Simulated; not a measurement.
# Zr, response to strain

The parent structure is Zr in the hcp (Mg type) structure (space group P6_3/mmc, No. 194; a = 3.231 Å, c = 5.179 Å; relaxed with 0.1 eV smearing). Axes: x lies along a and z along c of the hexagonal cell.

Strains are applied to the cell and any free atomic positions relax; under biaxial strain the out-of-plane vector relaxes too; under stress the whole cell relaxes.

Calculations: PBE (PAW, scalar-relativistic without spin-orbit coupling), earlier PAW set.

Notes on the quantities. pressure: mean of the normal stresses, compression positive.

| variant | pressure | volume per atom | space group |
|---|---|---|---|
| base | 0.0 GPa | 23.41 Å³ | P6_3/mmc (No. 194) |
| biaxial strain −2.39 %, plane normal [001], relaxed out of plane | 2.4 GPa | … | P6_3/mmc (No. 194) |
| biaxial strain −0.35 %, plane normal [001], relaxed out of plane | … | 23.31 Å³ | P6_3/mmc (No. 194) |
| biaxial strain +0.84 %, plane normal [001], relaxed out of plane | -0.9 GPa | 23.65 Å³ | P6_3/mmc (No. 194) |
| biaxial strain +1.13 %, plane normal [001], relaxed out of plane | -1.1 GPa | 23.73 Å³ | P6_3/mmc (No. 194) |
| biaxial strain +4.98 %, plane normal [001], relaxed out of plane | -4.4 GPa | 24.81 Å³ | P6_3/mmc (No. 194) |
| uniaxial strain ε_xx = −0.83 % | 0.8 GPa | 23.21 Å³ | Cmcm (No. 63) |
| uniaxial strain ε_xx = −0.25 % | 0.2 GPa | 23.35 Å³ | Cmcm (No. 63) |
| tensor shear ε_yz = −0.96 % | 0.0 GPa | 23.41 Å³ | C2/m (No. 12) |
| uniaxial stress, 3 GPa compression along x | – | 23.13 Å³ | Cmcm (No. 63) |

Task: Some entries are withheld; estimate them.

Result: 
- biaxial strain −2.39 %, plane normal [001], relaxed out of plane, volume per atom: 22.78 Å³
- biaxial strain −0.35 %, plane normal [001], relaxed out of plane, pressure: 0.4 GPa

Beyond what the load breaks, stability against distortions was not tested. The final runs are not spin-polarised.
